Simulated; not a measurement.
A set of related cells and their Bader charge of Cr.

Cell A: a supercell of 80 sites of Al2O3 (corundum, R-3c) with Cr on an Al site (6 O at 1.96–2.01 Å); an odd number of electrons; spin state with PBE: net moment 3.0 μB a cell, k-point mesh 3×3×3.
```yaml
crystal:
  lattice:
    - [10.36226, -0.00087, -0.00059]
    - [5.89985, 8.51870, -0.00059]
    - [5.89985, 3.09025, 7.93843]
  atoms:
    - { symbol: Al, position: [0.07399, 0.07399, 0.07399] }
    - { symbol: Cr, position: [0.42467, 0.42467, 0.42467] }
    - { symbol: Al, position: [0.17600, 0.17600, 0.17600] }
    - { symbol: Al, position: [0.32323, 0.32323, 0.32323] }
    - { symbol: O, position: [0.47197, 0.27775, 0.12498] }
    - { symbol: O, position: [0.02809, 0.22196, 0.37487] }
    - { symbol: O, position: [0.12498, 0.47197, 0.27775] }
    - { symbol: O, position: [0.37487, 0.02809, 0.22196] }
    - { symbol: O, position: [0.27775, 0.12498, 0.47197] }
    - { symbol: O, position: [0.22196, 0.37487, 0.02809] }
    - { symbol: Al, position: [0.07351, 0.07434, 0.57391] }
    - { symbol: Al, position: [0.42662, 0.42587, 0.92596] }
    - { symbol: Al, position: [0.17547, 0.17461, 0.67736] }
    - { symbol: Al, position: [0.32311, 0.32397, 0.82548] }
    - { symbol: O, position: [0.47348, 0.27207, 0.63198] }
    - { symbol: O, position: [0.02798, 0.22178, 0.87523] }
    - { symbol: O, position: [0.12514, 0.47179, 0.77785] }
    - { symbol: O, position: [0.37494, 0.02806, 0.72201] }
    - { symbol: O, position: [0.27805, 0.12460, 0.97263] }
    - { symbol: O, position: [0.21698, 0.37546, 0.52911] }
    - { symbol: Al, position: [0.07434, 0.57391, 0.07351] }
    - { symbol: Al, position: [0.42587, 0.92596, 0.42662] }
    - { symbol: Al, position: [0.17461, 0.67736, 0.17547] }
    - { symbol: Al, position: [0.32397, 0.82548, 0.32311] }
    - { symbol: O, position: [0.47179, 0.77785, 0.12514] }
    - { symbol: O, position: [0.02806, 0.72201, 0.37494] }
    - { symbol: O, position: [0.12460, 0.97263, 0.27805] }
    - { symbol: O, position: [0.37546, 0.52911, 0.21698] }
    - { symbol: O, position: [0.27207, 0.63198, 0.47348] }
    - { symbol: O, position: [0.22178, 0.87523, 0.02798] }
    - { symbol: Al, position: [0.07254, 0.57549, 0.57468] }
    - { symbol: Al, position: [0.42600, 0.92608, 0.92639] }
    - { symbol: Al, position: [0.17609, 0.67713, 0.67572] }
    - { symbol: Al, position: [0.32430, 0.82362, 0.82398] }
    - { symbol: O, position: [0.47193, 0.77800, 0.62509] }
    - { symbol: O, position: [0.02832, 0.72223, 0.87478] }
    - { symbol: O, position: [0.12499, 0.97201, 0.77842] }
    - { symbol: O, position: [0.37505, 0.52791, 0.72192] }
    - { symbol: O, position: [0.27790, 0.62509, 0.97146] }
    - { symbol: O, position: [0.22163, 0.87627, 0.52847] }
    - { symbol: Al, position: [0.57391, 0.07351, 0.07434] }
    - { symbol: Al, position: [0.92596, 0.42662, 0.42587] }
    - { symbol: Al, position: [0.67736, 0.17547, 0.17461] }
    - { symbol: Al, position: [0.82548, 0.32311, 0.32397] }
    - { symbol: O, position: [0.97263, 0.27805, 0.12460] }
    - { symbol: O, position: [0.52911, 0.21698, 0.37546] }
    - { symbol: O, position: [0.63198, 0.47348, 0.27207] }
    - { symbol: O, position: [0.87523, 0.02798, 0.22178] }
    - { symbol: O, position: [0.77785, 0.12514, 0.47179] }
    - { symbol: O, position: [0.72201, 0.37494, 0.02806] }
    - { symbol: Al, position: [0.57468, 0.07254, 0.57549] }
    - { symbol: Al, position: [0.92639, 0.42600, 0.92608] }
    - { symbol: Al, position: [0.67572, 0.17609, 0.67713] }
    - { symbol: Al, position: [0.82398, 0.32430, 0.82362] }
    - { symbol: O, position: [0.97146, 0.27790, 0.62509] }
    - { symbol: O, position: [0.52847, 0.22163, 0.87627] }
    - { symbol: O, position: [0.62509, 0.47193, 0.77800] }
    - { symbol: O, position: [0.87478, 0.02832, 0.72223] }
    - { symbol: O, position: [0.77842, 0.12499, 0.97201] }
    - { symbol: O, position: [0.72192, 0.37505, 0.52791] }
    - { symbol: Al, position: [0.57549, 0.57468, 0.07254] }
    - { symbol: Al, position: [0.92608, 0.92639, 0.42600] }
    - { symbol: Al, position: [0.67713, 0.67572, 0.17609] }
    - { symbol: Al, position: [0.82362, 0.82398, 0.32430] }
    - { symbol: O, position: [0.97201, 0.77842, 0.12499] }
    - { symbol: O, position: [0.52791, 0.72192, 0.37505] }
    - { symbol: O, position: [0.62509, 0.97146, 0.27790] }
    - { symbol: O, position: [0.87627, 0.52847, 0.22163] }
    - { symbol: O, position: [0.77800, 0.62509, 0.47193] }
    - { symbol: O, position: [0.72223, 0.87478, 0.02832] }
    - { symbol: Al, position: [0.57375, 0.57375, 0.57375] }
    - { symbol: Al, position: [0.92608, 0.92608, 0.92608] }
    - { symbol: Al, position: [0.67601, 0.67601, 0.67601] }
    - { symbol: Al, position: [0.82397, 0.82397, 0.82397] }
    - { symbol: O, position: [0.97017, 0.77922, 0.62560] }
    - { symbol: O, position: [0.52813, 0.72202, 0.87466] }
    - { symbol: O, position: [0.62560, 0.97017, 0.77922] }
    - { symbol: O, position: [0.87466, 0.52813, 0.72202] }
    - { symbol: O, position: [0.77922, 0.62560, 0.97017] }
    - { symbol: O, position: [0.72202, 0.87466, 0.52813] }
```

Cell B: a supercell of 80 sites of Al2O3 (corundum, R-3c) with Cr on an O site (4 Al at 2.18–2.29 Å); spin state with PBE: net moment 4.0 μB a cell, k-point mesh 3×3×3.
```yaml
crystal:
  lattice:
    - [10.36226, -0.00087, -0.00059]
    - [5.89985, 8.51870, -0.00059]
    - [5.89985, 3.09025, 7.93843]
  atoms:
    - { symbol: Al, position: [0.07300, 0.07508, 0.07401] }
    - { symbol: Al, position: [0.46302, 0.38465, 0.41881] }
    - { symbol: Al, position: [0.16886, 0.19138, 0.16895] }
    - { symbol: Al, position: [0.31933, 0.32305, 0.32437] }
    - { symbol: O, position: [0.47219, 0.27840, 0.12486] }
    - { symbol: O, position: [0.02615, 0.22687, 0.37356] }
    - { symbol: O, position: [0.12257, 0.47318, 0.27885] }
    - { symbol: O, position: [0.37205, 0.04559, 0.21377] }
    - { symbol: O, position: [0.27790, 0.12500, 0.47210] }
    - { symbol: O, position: [0.21969, 0.38142, 0.02588] }
    - { symbol: Al, position: [0.06980, 0.08080, 0.57367] }
    - { symbol: Al, position: [0.42456, 0.42680, 0.92671] }
    - { symbol: Al, position: [0.17633, 0.16920, 0.68020] }
    - { symbol: Al, position: [0.32210, 0.32866, 0.81797] }
    - { symbol: O, position: [0.47822, 0.26279, 0.63031] }
    - { symbol: O, position: [0.02636, 0.21975, 0.87663] }
    - { symbol: O, position: [0.11973, 0.46643, 0.78448] }
    - { symbol: O, position: [0.37644, 0.02313, 0.72385] }
    - { symbol: O, position: [0.27821, 0.12728, 0.96990] }
    - { symbol: O, position: [0.21977, 0.36185, 0.52955] }
    - { symbol: Al, position: [0.07246, 0.57636, 0.07755] }
    - { symbol: Al, position: [0.42563, 0.92695, 0.43067] }
    - { symbol: Al, position: [0.17719, 0.67527, 0.17880] }
    - { symbol: Al, position: [0.33119, 0.86535, 0.28698] }
    - { symbol: O, position: [0.48217, 0.78404, 0.11151] }
    - { symbol: O, position: [0.02566, 0.71952, 0.37797] }
    - { symbol: O, position: [0.11969, 0.98721, 0.27178] }
    - { symbol: O, position: [0.37982, 0.52214, 0.21639] }
    - { symbol: Cr, position: [0.29436, 0.62500, 0.45564] }
    - { symbol: O, position: [0.22287, 0.87404, 0.03105] }
    - { symbol: Al, position: [0.06468, 0.55312, 0.58587] }
    - { symbol: Al, position: [0.42529, 0.92829, 0.92279] }
    - { symbol: Al, position: [0.16413, 0.69688, 0.68532] }
    - { symbol: Al, position: [0.32326, 0.82174, 0.82718] }
    - { symbol: O, position: [0.47115, 0.77682, 0.62743] }
    - { symbol: O, position: [0.02219, 0.72572, 0.88235] }
    - { symbol: O, position: [0.12359, 0.97209, 0.78240] }
    - { symbol: O, position: [0.37203, 0.53048, 0.72434] }
    - { symbol: O, position: [0.27602, 0.62608, 0.97301] }
    - { symbol: O, position: [0.22045, 0.88815, 0.53023] }
    - { symbol: Al, position: [0.57515, 0.07807, 0.07062] }
    - { symbol: Al, position: [0.92282, 0.42826, 0.42674] }
    - { symbol: Al, position: [0.67938, 0.17193, 0.17485] }
    - { symbol: Al, position: [0.82721, 0.32171, 0.32471] }
    - { symbol: O, position: [0.97090, 0.28155, 0.12403] }
    - { symbol: O, position: [0.53623, 0.20441, 0.37795] }
    - { symbol: O, position: [0.63849, 0.46596, 0.26783] }
    - { symbol: O, position: [0.87629, 0.02616, 0.22279] }
    - { symbol: O, position: [0.78010, 0.12272, 0.47179] }
    - { symbol: O, position: [0.72168, 0.37256, 0.02966] }
    - { symbol: Al, position: [0.58105, 0.05862, 0.58114] }
    - { symbol: Al, position: [0.92258, 0.42483, 0.93089] }
    - { symbol: Al, position: [0.67599, 0.17492, 0.67700] }
    - { symbol: Al, position: [0.82166, 0.32293, 0.82549] }
    - { symbol: O, position: [0.96760, 0.27791, 0.62641] }
    - { symbol: O, position: [0.52721, 0.22384, 0.87371] }
    - { symbol: O, position: [0.62339, 0.47077, 0.77877] }
    - { symbol: O, position: [0.87337, 0.03025, 0.72364] }
    - { symbol: O, position: [0.77713, 0.12500, 0.97287] }
    - { symbol: O, position: [0.71895, 0.37596, 0.52713] }
    - { symbol: Al, position: [0.57476, 0.57475, 0.07134] }
    - { symbol: Al, position: [0.93203, 0.92134, 0.42790] }
    - { symbol: Al, position: [0.67866, 0.67525, 0.17524] }
    - { symbol: Al, position: [0.82329, 0.82320, 0.32544] }
    - { symbol: O, position: [0.97123, 0.77923, 0.12661] }
    - { symbol: O, position: [0.53361, 0.72786, 0.37018] }
    - { symbol: O, position: [0.62514, 0.97160, 0.27781] }
    - { symbol: O, position: [0.87510, 0.52983, 0.22234] }
    - { symbol: O, position: [0.77699, 0.62392, 0.47398] }
    - { symbol: O, position: [0.72034, 0.87744, 0.02832] }
    - { symbol: Al, position: [0.57120, 0.57473, 0.57281] }
    - { symbol: Al, position: [0.92451, 0.92707, 0.92834] }
    - { symbol: Al, position: [0.67245, 0.67364, 0.67754] }
    - { symbol: Al, position: [0.81911, 0.82517, 0.82742] }
    - { symbol: O, position: [0.96552, 0.78357, 0.63027] }
    - { symbol: O, position: [0.52766, 0.72017, 0.87490] }
    - { symbol: O, position: [0.62597, 0.96845, 0.77910] }
    - { symbol: O, position: [0.86765, 0.52428, 0.72781] }
    - { symbol: O, position: [0.77953, 0.62500, 0.97047] }
    - { symbol: O, position: [0.72412, 0.86858, 0.53031] }
```

All numbers come from an electronic-structure code, plane waves with PAW, the program's default PAW set, cutoff 420 eV. The structures are at rest with PBE, within the held lattices. Neutral cells; Fermi-Dirac smearing of at most 0.05 eV in the solids, energies taken to zero width. Larger cells are relaxed from a start prepared with the learned potential CHGNet, on a coarser mesh till forces fall under 0.03 eV/Å, which some starts already meet. Cells are local rest points, mostly with their start's symmetry. The d electrons get no Hubbard U. No search over spin orders was made beyond those shown. Values are for these cell sizes. A dispersion term ran beside these levels; it doesn't touch the electrons. Electrons of density maxima off the nuclei are shared among the atoms. Mean over the atoms, with the range where they differ; positive means electrons lost.

Problem. Give the Bader charge of Cr (e) at the level PBE, cell by cell.

Solution. 
| system | PBE |
|---|---|
| A | 1.75 |
| B | -1.04 |

With PBE the value of A exceeds that of B by 2.79 e.
